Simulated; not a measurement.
A geometry from early in the relaxation of a constructed model of the (111) surface of fcc Cu, p(2x2) layer of Sn, one a cell, on the site that continues the host's stacking (bottom of the slab: a bare face, its two planes held).

```xyz
25
Lattice="5.1336 0.0000 0.0000 -2.5668 4.4458 0.0000 0.0000 0.0000 29.0000" Properties=species:S:1:pos:R:3 pbc="T T T"
Cu    -1.2834     3.7048     8.0551
Cu     0.0000     1.4819     8.0551
Cu     1.2834     3.7048     8.0551
Cu     2.5668     1.4819     8.0551
Cu     0.0000     2.9639    10.1509
Cu     1.2834     0.7410    10.1509
Cu     2.5668     2.9639    10.1509
Cu     3.8502     0.7410    10.1509
Cu     1.2834     2.2229    12.2466
Cu     2.5668     0.0000    12.2466
Cu    -1.2834     2.2229    12.2466
Cu     0.0000     0.0000    12.2466
Cu     2.5668     1.4819    14.3424
Cu     1.2834     3.7048    14.3424
Cu     0.0000     1.4819    14.3424
Cu    -1.2834     3.7048    14.3424
Cu     3.8502     0.7410    16.4382
Cu     2.5668     2.9639    16.4382
Cu     1.2834     0.7410    16.4382
Cu     0.0000     2.9639    16.4382
Cu     0.0000     0.0000    18.5340
Cu    -1.2834     2.2229    18.5340
Cu     2.5668     0.0000    18.5340
Cu     1.2834     2.2229    18.5340
Sn    -1.2834     3.7048    20.9449
```

Slab: 25 atoms, 12.9 Å thick at the start with caps and adatoms (thin: gaps and levels are the slab's own); k 9x9x1, smearing 0.1 eV, dipole-corrected; one frame; symmetry of the start imposed; no spin, no spin-orbit, no U.

Which of the free atoms feel forces over three tenths of the largest in PBE, and what are they? Held atoms (counted from 1): 1, 2, 3, 4, 5, 6, 7, 8.



```csv
atom,Fx (eV/Å),Fy,Fz
Sn25,0.00,0.00,-1.31
```
